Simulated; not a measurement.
```xyz
48
Lattice="7.2283 0.0001 0.0027 0.0001 7.2236 -0.0010 0.0040 -0.0015 10.5460" Properties=species:S:1:pos:R:3 pbc="T T T"
Zr     1.7906     1.8112     2.6518
Zr     1.7931     1.8022     7.9139
Zr     1.7913     5.4182     2.6456
Hf     1.7972     5.4091     7.9232
Hf     5.4003     1.8112     2.6462
Hf     5.4039     1.8024     7.9136
Zr     5.4004     5.4183     2.6418
Hf     5.4061     5.4095     7.9138
Zr    -0.0235     0.0020     0.0044
Zr    -0.0231    -0.0063     5.2852
Zr    -0.0235     3.6139    -0.0021
Hf    -0.0187     3.6059     5.2710
Zr     3.5959     0.0019     0.0116
Hf     3.5965    -0.0077     5.2850
Hf     3.5956     3.6144     0.0054
Hf     3.5996     3.6050     5.2858
O      1.7947     0.0026     1.6285
O      1.7497    -0.0135     6.9037
O      1.8052     3.6148     1.6209
O      1.7473     3.6143     6.8955
O      5.4070     0.0085     1.6295
O      5.3526    -0.0034     6.9038
O      5.3971     3.6092     1.6247
O      5.3498     3.6040     6.9002
O      1.7861     0.0129     4.2701
O      1.7928    -0.0086     9.5344
O      1.7892     3.6126     4.2686
O      1.7956     3.6165     9.5333
O      5.3956     0.0127     4.2640
O      5.4040    -0.0069     9.5284
O      5.3961     3.6138     4.2658
O      5.4014     3.6150     9.5311
O     -0.0196     1.8093     1.0267
O     -0.0667     1.8083     6.2982
O     -0.0202     5.4180     1.0250
O     -0.0774     5.4062     6.2961
O      3.6063     1.8121     1.0260
O      3.5529     1.7997     6.2951
O      3.6060     5.4154     1.0255
O      3.5571     5.4133     6.2985
O     -0.0250     1.8290     3.6613
O     -0.0260     1.8043     8.9307
O     -0.0177     5.4124     3.6642
O     -0.0193     5.4118     8.9243
O      3.6015     1.8135     3.6659
O      3.5991     1.8119     8.9356
O      3.5951     5.4301     3.6716
O      3.5961     5.4045     8.9327
```

Computed with PBE (plane waves to 420 eV, PAW). Scalar-relativistic, without spin–orbit coupling; PBE gaps are too small against experiment. Its k-point mesh 3×3×2, Fermi–Dirac width 0.01 eV.

**Question.** Give the composition and order of this alloy cell, and its volume, bond lengths and gap.

**Answer.** A 48-atom cell of (Hf,Zr)O2 started in the tetragonal zirconia type structure, site fractions Hf 0.500, Zr 0.500, short-range order 0.00 among the nearest mixed sites (0 is random, a negative value favours unlike neighbours), space group P1 at the end.
```
Property                                                                                                                                                                                                                   Value
----------------------------------------------  --------------------------------------------------------------------------------------------------------------------------------------------------------------------------------
volume per atom                                                                                                                                                                                                         11.47 Å³
O–Zr bonds                                                                                                                                                                          2.253 Å on average, from 2.073 to 2.464 (64)
Hf–O bonds                                                                                                                                                                          2.246 Å on average, from 2.063 to 2.482 (64)
check of the structure type                     tetragonal zirconia type kept, slightly distorted: each metal atom has eight O neighbours, four nearer and four farther
PBE gap over the mesh and listed points off it                                                                                                                                                                           4.26 eV
```
